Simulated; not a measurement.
An input (PBE, no spin-orbit coupling):

Input:
```yaml
crystal:
  lattice:
    - [3.7808239302, 0, 0]
    - [0, 3.9180678388, 0]
    - [0, 0, 3.7808239302]
  atoms:
    - { symbol: Cu, position: [0, 0.5, 0.5] }
    - { symbol: Cu, position: [0.5, 0.5, 0] }
    - { symbol: Cu, position: [0.5, 0, 0.5] }
    - { symbol: Au, position: [0, 0, 0] }
basis: { ecutwfc: 420, ecutrho_ratio: 4, xc_grid: 2, fft_grid_basis: typed }
kpoints: { mp_grid: { grid: [15, 15, 15] } }
hamiltonian:
  xc: pbe
  dispersion: none
  pseudopotentials: { kind: paw }
scf: { occupations: { method: fermi_dirac, width: 0.1 }, convergence: { dr2_threshold: 0.0000000004 } }
relax: { f_tol: 0.005, max_steps: 50 }
output: { forces: true, stress: true }
checkpoint: { write: state.ck, write_every: 1000 }
```

Problem. Which symmetry and how many k-points will the program report, and about how many plane waves at Γ?

Solution. Space group P4/mmm (ITA 123) with 16 operations, k-points 288 of 3375, and 1085 plane waves at Γ.

Problem. And the final pressure?

Solution. -4.53 GPa (compression positive).

The cells carry an imposed strain or load. Whether these cells are dynamically stable was not tested. All final runs are without spin polarisation. The cell was made from Cu₃Au in the Cu3Au type structure (space group Pm-3m, No. 221) by this change: uniaxial strain ε_yy = +3.63 %.
